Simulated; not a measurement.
Unnamed-code run on Cr (P4/nmm, 2 atoms in the cell): self-consistent single point.

Computed with PBE (plane waves, PAW; the unnamed code).

```xyz
2
Lattice="2.8714 0.0000 0.0000 0.0000 2.8714 0.0000 0.0000 0.0000 2.8714" Properties=species:S:1:pos:R:3 pbc="T T T"
Cr     0.0000     0.0000     0.0500
Cr     1.4357     1.4357     1.4357
```
Moments meant for the start (each program seeds them in its own way; μB, in the order of the atoms Cr Cr): 1.5 -1.5.

Reference input (self-consistent single point, DFT, PBE, plane waves, default PAW files): basis.ecutwfc = 420 eV; kpoints.mp_grid.grid = 11 11 11; hamiltonian.xc = pbe; hamiltonian.pseudopotentials = {kind: paw} (the program's default PAW files); magnetization.spin_polarized = true; scf.occupations.method = fermi_dirac; scf.occupations.width = 0.1 eV. This run's input differs from it in these lines:

Unnamed-code input:
```diff
@@ -11,3 +11,3 @@
 kpoints:
-  mp_grid: { grid: [11, 11, 11] }
+  mp_grid: { grid: [9, 9, 9] }
 hamiltonian:
@@ -18,3 +18,3 @@
 scf:
-  occupations: { method: fermi_dirac, width: 0.1 }
+  occupations: { method: fermi_dirac, width: 0.05 }
 output:
```

Log, with long lists cut:

```
SCF iter   1: F=—  HF=-6760.695592 eV  |F-HF|=—  |Δ(HF+E_count)|=         —  Δρ=1.51e-1 (↑1.51e-1 ↓1.51e-1)  dr2=1.12e1  dr2_m=1.84e0  M=-0.000 μB ∫|m|=0.598 μB  β_m=0.30  ethr=3.10e-3  ⟨swp⟩=3.5  Hψ=10480  notcnv=0
Mixer restart at iter 1: flushing history
all-band conjugate gradients solve this SCF's bands
preconditioner: auto → none
   [... lines left out ...]
SCF iter  11: F=—  HF=-6755.490389 eV  |F-HF|=—  |Δ(HF+E_count)|=   7.91e-8  Δρ=7.33e-6 (↑7.06e-6 ↓7.33e-6)  dr2=2.93e-9  dr2_m=1.03e-8  M=0.000 μB ∫|m|=2.205 μB  β_m=0.87  ethr=9.11e-11  ⟨swp⟩=2.0  Hψ=5135  notcnv=0  defer=4
SCF iter  12: F=-6755.490389 eV  HF=-6755.490389 eV  |F-HF|=2.98e-9  |Δ(HF+E_count)|=  5.19e-10  Δρ=2.40e-6 (↑2.40e-6 ↓1.02e-6)  dr2=3.19e-9  dr2_m=1.34e-10  M=-0.000 μB ∫|m|=2.205 μB  ethr=1.05e-11  ⟨swp⟩=1.2  Hψ=8740  notcnv=0
SCF 1 converged in 12 iterations: F = -6755.490389 eV  dr2 = 3.19e-9
Magnetization: -0.0000 μB (14.0000 up, 14.0000 down)
Absolute magnetization: 2.2052 μB (∫|ρ↑−ρ↓|, with the PAW one-centre terms)
Spin contamination: 0.4684 ħ² per cell (⟨S²⟩ above its minimum at these occupations)
Per-site moments (μB) at R_I (Å): [(1.0234588368761235, 1.0139839013440068), (-1.0234607032400536, 1.0139839013440068)]
Free energy (F): -6755.490389 eV
Internal energy: -6755.483287 eV  (E = F + TS)
E sigma→0 (E₀):  -6755.486838 eV
Entropy (-TS):   -0.007101 eV (-3.551 meV/atom)
Fermi energy:    18.894103 eV
--- Forces (eV/Å), atoms counted from 1 ---
  atom   1  Cr     0.00000000     0.00000000    -0.28311773
  atom   2  Cr    -0.00000000     0.00000000     0.28312125
--- Stress (GPa, compression-positive) ---
       -1.109604       0.000000       0.000000
        0.000000      -1.109604       0.000000
        0.000000       0.000000      -1.126960
  P = ⅓ Tr σ = -1.1154 GPa (-11.154 kbar)
  The stress holds the Pulay correction. Without it, at fixed plane waves, as pw.x and ABINIT print it: P = -1.2087 GPa
```

The run converged in 12 iterations. Against the reference run the free energy goes up by 7.3 meV/atom, the pressure goes from -1.33 to -1.12 GPa and the largest force moves little (0.287 to 0.283 eV/Å).

The starting cell has typed, rounded lattice constants, without a prior relaxation at this level. Its lattice was rescaled by up to half a per cent. One atom was moved a little off its site on purpose. The magnetic order is the one reached from the typed start; others were not searched systematically. The unnamed code's pressure includes its estimate of the finite-basis (Pulay) stress.
